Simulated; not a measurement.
A set of cells, compared by their density of states at the Fermi level.

Cell A: TaRu (CsCl type, Pm-3m), 2 atoms in the cell; this is a structure built by hand that this text hasn't matched to a measured one; spin state with PBE: run without spin, k-point mesh 16×16×16 on the run's own vectors.
```
RuTa
1.0
    3.17477     0.00000     0.00000
    0.00000     3.17477     0.00000
    0.00000     0.00000     3.17477
Ru Ta
1 1
Direct
  0.00000   0.00000   0.00000
  0.50000   0.50000   0.50000
```

Cell B: TaRu (P4/mmm), 2 atoms in the cell; this is a structure built by hand that this text hasn't matched to a measured one; spin state with PBE: run without spin, k-point mesh 18×18×12 on the run's own vectors.
```xyz
2
Lattice="3.0571 0.0000 0.0000 0.0000 3.0571 0.0000 0.0000 0.0000 3.4236" Properties=species:S:1:pos:R:3 pbc="T T T"
Ru     0.0000     0.0000     0.0000
Ta     1.5285     1.5285     1.7118
```

Computed with an electronic-structure code (plane waves, PAW), the program's default PAW set, cutoff 500 eV. The structures are at rest with PBE; other levels are single points on them. Neutral cells; Fermi-Dirac smearing of at most 0.10 eV in the solids, energies taken to zero width. The lattices are those relaxed with PBE, so at other levels the solids can be strained. The runs are scalar-relativistic, without spin-orbit coupling. A dispersion term ran beside these levels; it doesn't touch the electrons. Both spins, broadened by a Gaussian of 0.2 eV on the run's mesh.

Give the density of states at the Fermi level (states/eV per atom) at the level r2SCAN, cell by cell.


```csv
cell,r2SCAN
A,1.4
B,0.91
```

With r2SCAN the value of A exceeds that of B by 0.49 states/eV per atom.

The program is a code for electronic structure.
